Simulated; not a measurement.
A periodic model of molten Si₁₂Ga₁₂O₄₂: The frame is taken from the liquid, at a set temperature of 2600 K (mean kinetic temperature of the stretch 2718 K), run with the CHGNet potential and a short-range wall. O atoms were pushed apart under 1.9 Å during the dynamics, to hinder bonds among them. The volume is set by the preparation, not predicted. It is a model cell: composition and starting density were chosen by hand, and all elements were melted together. The stretch lasted under a few ps.

```
Ga2O7Si2
1.0
    9.57707     0.00000     0.00000
    0.00000     9.57707     0.00000
    0.00000     0.00000     9.57707
Si Ga O
12 12 42
Direct
  0.80033   0.56919   0.92653
  0.06032   0.40071   0.84850
  0.41990   0.46728   0.49744
  0.46653   0.83178   0.95969
  0.68126   0.43087   0.63797
  0.31677   0.09306   0.09350
  0.01143   0.79266   0.80389
  0.07820   0.46710   0.23603
  0.03087   0.96973   0.26139
  0.33309   0.23969   0.61306
  0.99361   0.10006   0.73634
  0.34825   0.36551   0.89338
  0.65983   0.56073   0.30870
  0.17776   0.92442   0.54446
  0.56663   0.24500   0.33918
  0.71659   0.03116   0.94708
  0.44053   0.41210   0.18607
  0.48669   0.99351   0.74049
  0.78459   0.06472   0.57468
  0.15742   0.73352   0.10503
  0.09551   0.39850   0.55260
  0.85571   0.28885   0.08681
  0.89483   0.67565   0.48230
  0.76071   0.90117   0.31376
  0.61732   0.83733   0.00580
  0.72127   0.49278   0.79290
  0.75411   0.53882   0.51902
  0.05375   0.77548   0.65041
  0.17415   0.21138   0.57053
  0.01295   0.46780   0.71062
  0.75278   0.69919   0.31752
  0.67248   0.05772   0.75017
  0.86957   0.70674   0.87852
  0.44863   0.30493   0.46844
  0.88986   0.96715   0.81658
  0.84116   0.89175   0.48636
  0.97860   0.33332   0.24805
  0.67047   0.27390   0.58520
  0.15206   0.02420   0.14480
  0.46413   0.53211   0.35741
  0.20371   0.45533   0.89219
  0.27075   0.40628   0.23385
  0.40746   0.06734   0.56647
  0.71546   0.53051   0.09299
  0.04393   0.52929   0.41296
  0.12048   0.74877   0.92514
  0.46957   0.44045   0.97797
  0.89013   0.98963   0.18264
  0.41659   0.99503   0.97188
  0.39175   0.29182   0.75585
  0.27436   0.23353   0.00558
  0.46891   0.80585   0.78572
  0.41837   0.16877   0.21548
  0.36167   0.74348   0.04374
  0.08579   0.02593   0.42035
  0.03361   0.59496   0.13819
  0.66799   0.05948   0.37222
  0.51524   0.51220   0.61510
  0.93732   0.44209   0.98152
  0.64799   0.37900   0.24093
  0.08998   0.80944   0.27625
  0.90038   0.19172   0.63149
  0.03703   0.20861   0.86587
  0.71991   0.16846   0.04835
  0.13174   0.00914   0.71030
  0.27248   0.44546   0.57691
```

These are PBE, scalar-relativistic without spin-orbit coupling (plane waves to 420 eV, PAW) values and carry that method's errors. Sampling: the zone centre alone; Fermi-Dirac width 0.1 eV; no spin polarisation.

**Question.** What static pressure (without the ions' kinetic part) does the frame have on this sampling and cutoff?

**Answer.** 30.7 kbar

**Question.** Give the forces on the atoms.

**Answer.** 
```tsv
atom	Fx	Fy	Fz
Si1	-2.66	-3.97	4.03
Si2	-4.33	-4.56	3.33
Si3	-2.58	-0.04	1.14
Si4	-2.99	-1.44	-2.21
Si5	-1.49	2.10	-0.15
Si6	-1.09	1.71	-0.07
Si7	-2.48	1.29	6.00
Si8	2.72	0.18	1.64
Si9	6.35	-0.24	0.82
Si10	0.99	-2.62	-5.07
Si11	1.09	0.19	3.79
Si12	-1.31	-1.05	6.12
Ga13	-2.32	-5.05	-1.01
Ga14	-0.71	0.81	1.03
Ga15	1.84	-6.58	0.90
Ga16	0.31	-6.17	-3.92
Ga17	1.20	0.41	-4.53
Ga18	0.19	-0.38	-1.73
Ga19	-4.22	-0.67	-1.83
Ga20	1.91	0.98	0.22
Ga21	-1.53	-0.65	-1.06
Ga22	0.70	1.81	1.35
Ga23	-0.05	0.17	-0.28
Ga24	-0.89	0.36	-1.31
O25	6.53	2.06	1.71
O26	0.46	-0.48	0.49
O27	1.14	-0.08	-0.29
O28	0.27	-1.81	-4.85
O29	-0.86	2.04	0.05
O30	-1.23	0.61	-2.48
O31	4.37	7.35	0.47
O32	-2.37	-0.48	0.44
O33	1.33	1.93	-1.83
O34	-2.99	-2.16	1.66
O35	2.95	-0.49	-0.26
O36	0.64	-1.34	1.30
O37	-1.51	-1.60	-1.89
O38	0.18	0.72	-0.19
O39	3.06	1.20	-1.09
O40	1.43	3.41	-3.88
O41	2.89	1.12	0.21
O42	-7.46	1.64	1.15
O43	-1.31	0.24	2.82
O44	2.21	2.05	-4.31
O45	-0.02	-0.05	-0.41
O46	-0.76	1.71	-2.90
O47	-0.08	-0.29	1.60
O48	-2.59	-0.41	0.40
O49	-1.96	3.35	0.84
O50	1.54	-1.42	-0.36
O51	1.22	0.37	-1.84
O52	-0.59	1.40	-0.25
O53	0.50	-0.57	-0.18
O54	-2.70	-1.95	2.93
O55	-1.22	0.15	-1.82
O56	1.11	-1.34	1.10
O57	-0.34	1.50	1.20
O58	4.09	0.63	3.57
O59	-0.39	-0.89	-3.45
O60	-0.98	-1.41	0.69
O61	-0.03	-0.62	0.19
O62	2.34	0.19	-0.09
O63	-0.27	2.99	-0.55
O64	0.31	3.92	2.44
O65	0.96	-1.05	0.67
O66	1.48	1.29	-0.20
```
(forces in eV/Å)
